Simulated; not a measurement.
Defect: Al-vacancy pair (Al on one host Ti site, one O site vacant) in tetragonal SrTiO3, charge state +1. The step: a nearby O atom hops onto the vacant site (Al-vacancy distance between ideal sites 1.97 → 4.41 Å); the atom moves 2.45 Å along (-0.23, 0.23, -0.21) of the unit cell; the moving atom starts with neighbours Ti at 1.93, Ti at 2.05 Å and ends with Al at 2.05; Ti at 1.94 Å. A PBE band (plane-wave PAW, one k-point at (0.250, 0.250, 0.250), 80 host sites, 123 SCF runs with any check of the saddle's order, static, no finite-size correction) gives a forward barrier of 0.54 eV. The saddle point's order was not checked. The charge state is imposed; whether it is stable for some Fermi level was not computed. Forms of the defect that were not tried may lie lower.

Single points at the band's start and saddle point can refine it. Rough cost of one point, in units of the band's mean SCF on the same machine:

| Level | Cost of one point |
|---|---|
| PBE, a 2×2×2 k-point mesh shifted by half a step | about 4 |
| r2SCAN at 500 eV, one k-point at (0.250, 0.250, 0.250) | about 2 |

**Question.** Which of these move the barrier by more than 0.1 eV, and how far does each move it?

**Answer.** Not one does. PBE, a 2×2×2 k-point mesh shifted by half a step: -0.01 eV; r2SCAN at 500 eV, one k-point at (0.250, 0.250, 0.250): +0.05 eV. Each functional is compared with PBE at the same k-points.

The program is a quantum-chemistry and plane-wave code.
